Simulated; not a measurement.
# One base run on Mg₂MnAs₂ (P3m1, 5 atoms in the cell) and variants with one or two settings moved

```yaml
crystal:
  lattice:
    - [4.23100, 0.00000, 0.00000]
    - [-2.11550, 3.66415, 0.00000]
    - [0.00000, 0.00000, 6.72959]
  atoms:
    - { symbol: Mg, position: [0.00000, 0.00000, 0.99895] }
    - { symbol: Mg, position: [0.66667, 0.33333, 0.36546] }
    - { symbol: Mn, position: [0.33333, 0.66667, 0.63545], spin: 4.0 }
    - { symbol: As, position: [0.66667, 0.33333, 0.76599] }
    - { symbol: As, position: [0.33333, 0.66667, 0.23415] }
```
(The spins are starting values, not results.)

Base run A: PBEsol, harder PAW files (source: dft) made with PBE run with an electronic-structure code, self-consistent single point.

Its settings: basis.ecutwfc = 52.9 Ry; kpoints.mp_grid.grid = 7 7 4; hamiltonian.xc = pbesol; hamiltonian.pseudopotentials = {kind: paw, source: dft}; magnetization.spin_polarized = true; scf.occupations.method = gaussian; scf.occupations.width = 0.0073 Ry.

The starting cell comes from a database of computed structures (which also holds hypothetical and non-ambient phases and stackings), without a prior relaxation at this level. With one magnetic atom in the cell only a parallel order is possible. The program's pressure includes its estimate of the finite-basis (Pulay) stress. The cutoff lies below the one recommended for these files.

ΔF is the free energy per atom less that of run A. A dash stands where there is no value to compare (another energy zero or no entropy term, no result, no spin, no clean gap, or a mesh too coarse for one). Absolute energies have different zeros for different potentials, functionals, Hubbard and dispersion terms and are not compared across them.

```tsv
run	change	ΔF (meV/atom)	pressure (GPa)	largest force (eV/Å)	size of the net moment (μB/atom)	k-points
A	base	0.00	-2.59	0.119	0.94	28
B	scf.occupations.width: 0.0073 Ry → 0.0147 Ry	-2.9	-2.63	0.124	0.94	28
D	hamiltonian.xc: pbesol → lda [LDA (PW92)]	–	-4.94	0.273	0.93	28
E	parallel starting moments (0 0 0.2 0 0 μB)	0.00	-2.59	0.119	0.94	28
F	scf.convergence.dr2_threshold: default (1e-07 eV) → 0.001 eV	0.05	-2.58	0.119	0.94	28
G	crystal.symmetry.detect: default → false	0.00	-2.59	0.119	0.94	99
H	scf.mixing.algorithm: default (the program chose MSR1) → broyden; scf.mixing.beta_mag: default → 2	0.00	-2.59	0.119	0.94	28
I	scf.mixing.preconditioner: default (the program chose Kerker) → kerker; scf.mixing.q_tf: default → 1.5	0.00	-2.59	0.119	0.94	28
J	scf.mixing.algorithm: default (the program chose MSR1) → broyden; scf.mixing.beta: default → 0.05	0.00	-2.59	0.119	0.94	28
```

Run H against A: The free energy is nearly the same (within 1 meV/atom), the pressure stays at -2.59 GPa, the largest force stays at 0.119 eV/Å and the size of the net moment stays at 0.94 μB/atom.

Run E against A: The free energy hardly moves (within 1 meV/atom), the pressure stays at -2.59 GPa, the largest force stays at 0.119 eV/Å and the size of the net moment stays at 0.94 μB/atom.

Run D against A: The pressure goes from -2.59 to -4.94 GPa, the largest force goes from 0.119 to 0.273 eV/Å and the size of the net moment moves little (0.94 to 0.93 μB/atom).

Keys are those of the program.
